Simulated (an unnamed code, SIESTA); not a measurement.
A SIESTA input for a self-consistent single point of ScTc3 (Fm-3m, 4 atoms in the cell) (DFT, LDA PW92, numerical atomic orbitals DZP, PseudoDojo LDA standard norm-conserving potentials (rewritten from UPF to PSML)):

```
# files in the folder: Sc.psml Tc.psml (PseudoDojo LDA standard)
SystemName  ScTc3
SystemLabel sctc3

NumberOfAtoms                4
NumberOfSpecies              2
%block ChemicalSpeciesLabel
  1 21 Sc
  2 43 Tc
%endblock ChemicalSpeciesLabel
LatticeConstant              4.417982 Ang
%block LatticeVectors
     0.000000000    0.707106774    0.707106774
     0.707106774    0.000000000    0.707106774
     0.707106774    0.707106774    0.000000000
%endblock LatticeVectors
AtomicCoordinatesFormat      Fractional
%block AtomicCoordinatesAndAtomicSpecies
     0.000000000    0.000000000    0.000000000  1
     0.250000000    0.250000000    0.250000000  2
     0.750000000    0.750000000    0.750000000  2
     0.500000000    0.500000000    0.500000000  2
%endblock AtomicCoordinatesAndAtomicSpecies

XC.functional                LDA
XC.authors                   PW92
PAO.BasisSize                DZP
PAO.EnergyShift              0.01 Ry
MeshCutoff                   350 Ry
%block kgrid.MonkhorstPack
    7   0   0  0.0
    0   7   0  0.0
    0   0   7  0.0
%endblock kgrid.MonkhorstPack
OccupationFunction           MP
OccupationMPOrder            0
ElectronicTemperature        1160.45 K

MaxSCFIterations             150
SCF.Mixer.Method             Broyden
SCF.Mixer.Weight             0.2
SCF.Mixer.History            6
SCF.DM.Tolerance             1.0E-04
Diag.ParallelOverK           true
WriteForces                  true
```

### Question
Translate this input to the unnamed code.

### Answer
This is the input that was run; spellings and numerical settings could be chosen otherwise.

Unnamed-code input:
```yaml
crystal:
  lattice:
    - [0.000000, 3.123985, 3.123985]
    - [3.123985, 0.000000, 3.123985]
    - [3.123985, 3.123985, 0.000000]
  atoms:
    - { symbol: Sc, position: [0.000000, 0.000000, 0.000000] }
    - { symbol: Tc, position: [0.250000, 0.250000, 0.250000] }
    - { symbol: Tc, position: [0.750000, 0.750000, 0.750000] }
    - { symbol: Tc, position: [0.500000, 0.500000, 0.500000] }
kpoints:
  mp_grid: { grid: [7, 7, 7] }
hamiltonian:
  xc: lda
  pseudopotentials: { paw: { folder: ./paw }, kind: paw }
scf:
  occupations: { method: gaussian, width: 0.1 eV }
output:
  forces: true
  eigenvalues: true
  stress: true
```

Basis, cutoffs, solver keys and any potentials are the target program's own. This input uses DFT, LDA (PW92), plane waves, PAW files. LDA parametrisations can differ slightly between programs. Both were run: pressure -12.77 GPa in SIESTA and -10.44 in the unnamed code. The unnamed code's pressure is the one without its finite-basis correction.

On SIESTA: the starting cell comes from a database of computed structures (which also holds hypothetical and non-ambient phases and stackings), without a prior relaxation at this level. Spin polarisation is off. Values carry the incompleteness of an atom-centred basis. With a pressure of about -13 GPa the cell is away from its equilibrium volume at this level.

On the unnamed code: the starting cell comes from a database of computed structures (which also holds hypothetical and non-ambient phases and stackings), without a prior relaxation at this level. Spin polarisation is off. With a pressure of about -10 GPa the cell is away from its equilibrium volume at this level.
